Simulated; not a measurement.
The reference is AlP in the zinc blende structure (space group F-43m, No. 216; a = 5.5078 Å). Axes: x, y, z lie along the cube axes.

The change: uniaxial strain ε_xx = −1.24 %, all other strain components held at zero, atoms relaxed at fixed cell.

Levels (PAW): PBE (420 eV, scalar-relativistic without spin-orbit coupling); HSE06+SOC (420 eV, with spin-orbit coupling).

The geometry is relaxed with PBE.

| Property | Value |
|---|---|
| PBE lowest conduction level above the VBM at special points | M 1.53 eV; X 1.59 eV; S 2.32 eV; Γ 3.15 eV |
| PBE valence-band top at Γ | 0.00, -0.06, -0.06 eV |

Task: What does HSE06+SOC give at this geometry for the lowest conduction level above the VBM at special points and valence-band top at Γ?

Result: The lowest conduction level above the VBM at special points goes from M 1.53 eV; X 1.59 eV; S 2.32 eV; Γ 3.15 eV to M 2.20 eV; X 2.26 eV; S 3.06 eV; Γ 4.07 eV; the valence-band top at Γ (three highest Kramers pairs, from the VBM) changes from 0.00, -0.06, -0.06 eV to 0.00, -0.05, -0.10 eV.

Single points use the geometry relaxed with PBE. HSE06 gaps are upper bounds (no full band path). The spin-orbit shifts are approximate. The levels and masses belong to the bands next to the band gap. Whether these cells are dynamically stable was not tested. k-point labels follow each cell's own Brillouin zone.
